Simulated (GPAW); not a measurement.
Worked example: zone-centre phonon calculation of NaCl (Fm-3m, 2 atoms in the cell) in GPAW.

Method of the run: PBE, GPAW PAW datasets PBE (gpaw-data 1.0.1) (plane waves; GPAW 25.7.0).

```xyz
2
Lattice="0.0000 2.8285 2.8285 2.8285 0.0000 2.8285 2.8285 2.8285 0.0000" Properties=species:S:1:pos:R:3 pbc="T T T"
Na     0.0000     0.0000     0.0000
Cl     2.8285     2.8285     2.8285
```

Reference input (self-consistent single point, DFT PBE, plane waves, GPAW PAW datasets PBE (gpaw-data 1.0.1)): mode = pw; ecut = 800 eV; xc = PBE; kpts = 5 5 5; mesh shift (steps) = 0 0 0; occupations.name = fermi-dirac; occupations.width = 0.01 eV; nbands = -8; convergence.density = 1e-05 e/electron; convergence.bands = -6; symmetry.symmorphic = false; symmetry.tolerance = 0.0005. This run's input differs from it in these lines:

```diff
@@ -2,2 +2,3 @@
 from ase.units import GPa
+from ase.vibrations import Vibrations
 from gpaw import GPAW, PW, FermiDirac
@@ -15,6 +16,6 @@
             kpts=(5, 5, 5),
-            occupations=FermiDirac(0.01),
+            occupations=FermiDirac(0.0),
             nbands=-8,
-            convergence={'density': 1e-05, 'bands': -6},
-            symmetry={'symmorphic': False, 'tolerance': 0.0005},
+            convergence={'energy': 7e-09, 'density': 4e-06, 'eigenstates': 7e-13, 'bands': -6},
+            symmetry={'point_group': False},
             maxiter=120)
@@ -31 +32,6 @@
 
+vib = Vibrations(atoms, delta=0.02)
+vib.run()
+vib.summary()
+frequencies = vib.get_frequencies()
+
```

The program printed (abridged):

```
     iter     time        total  log10-change:
                         energy   eigst   dens
iter:   1 --:--:--    -6.837763   +0.64
iter:   2 --:--:--    -6.821912   -0.26  -1.32
iter:   3 --:--:--    -6.761964   -1.19  -1.35
iter:   4 --:--:--    -6.770936   -2.25  -1.61
iter:   5 --:--:--    -6.775673   -2.82  -1.81
   [... 3 lines left out ...]
iter:   9 --:--:--    -6.775723   -5.84  -3.84
iter:  10 --:--:--    -6.775720   -6.20  -3.86
iter:  11 --:--:--    -6.775720   -7.50  -4.23
iter:  12 --:--:--    -6.775720   -8.77  -4.75
iter:  13 --:--:--    -6.775720c  -9.30  -4.87
iter:  14 --:--:--    -6.775720c -10.16  -4.88
iter:  15 --:--:--    -6.775720c  -8.60  -4.91
iter:  16 --:--:--    -6.775720c  -8.99  -5.36
iter:  17 --:--:--    -6.775720c -10.45  -5.90c
iter:  18 --:--:--    -6.775720c -10.54  -5.91c
iter:  19 --:--:--    -6.775720c -11.04  -6.14c
iter:  20 --:--:--    -6.775720c -12.40c -6.59c
Converged after 20 iterations.

Dipole moment: (-0.000000, -0.000000, 0.000000) |e|*Ang

Energy contributions relative to reference atoms: (reference = -16973.559893)

Kinetic:         +8.105837
Potential:       -8.148738
External:        +0.000000
XC:              -6.772401
Entropy (-ST):   +0.000000
Local:           +0.039582
SIC:             +0.000000
--------------------------
Free energy:     -6.775720
Extrapolated:    -6.775720

Showing only first 2 kpts
 Kpt  Band  Eigenvalues  Occupancy
  0     5     -0.57847    2.00000
  0     6     -0.57847    2.00000
  0     7      4.49954    0.00000
  0     8     10.45312    0.00000

  1     5     -0.67128    2.00000
  1     6     -0.67128    2.00000
  1     7      5.57599    0.00000
  1     8      9.53190    0.00000

Fermi level: 1.96053

Gap: 5.078 eV
Transition (v -> c):
   [... lines left out ...]
Atomic positions and initial magnetic moments
Free energy:     -6.775468
Fermi level: 1.96052
Gap: 5.078 eV
Atomic positions and initial magnetic moments
Free energy:     -6.775468
Fermi level: 1.96052
Gap: 5.078 eV
Atomic positions and initial magnetic moments
Free energy:     -6.775468
   [... lines left out ...]
No difference between direct/indirect transitions

Forces in eV/Ang:
  0 Na    0.00000    0.00000    0.02523
  1 Cl   -0.00000   -0.00000   -0.02523

---------------------
  #    meV     cm^-1
---------------------
  0    0.3i      2.1i
  1    0.3       2.3
  2    0.4       3.4
  3   19.4     156.8
  4   19.4     156.9
  5   19.5     156.9
---------------------
Zero-point energy: 0.030 eV
```

The SCF of the undisplaced cell converged in 20 iterations. GPAW prints stress with tension positive. 

Summary of the result:
| Quantity | Result |
|---|---|
| Pressure | 0.49 GPa |
| Zone-centre frequencies (cm⁻¹; negative means imaginary) | -2, 2, 3, 157, 157, 157 |

The three modes at 157 cm⁻¹ are the optical ones without LO–TO splitting: displacements in the primitive cell leave out the long-range electric field that raises the longitudinal mode in an ionic crystal. The three modes near zero are the acoustic ones, which would be exactly zero without numerical noise, so the small imaginary value is no instability.

The starting cell has typed, rounded lattice constants, without a prior relaxation at this level. Its lattice was rescaled by up to half a per cent. The log's line on a gap gives a spacing of levels on this mesh, which the program prints for metals too.

Cost on one core of a shared machine: roughly 10 min.
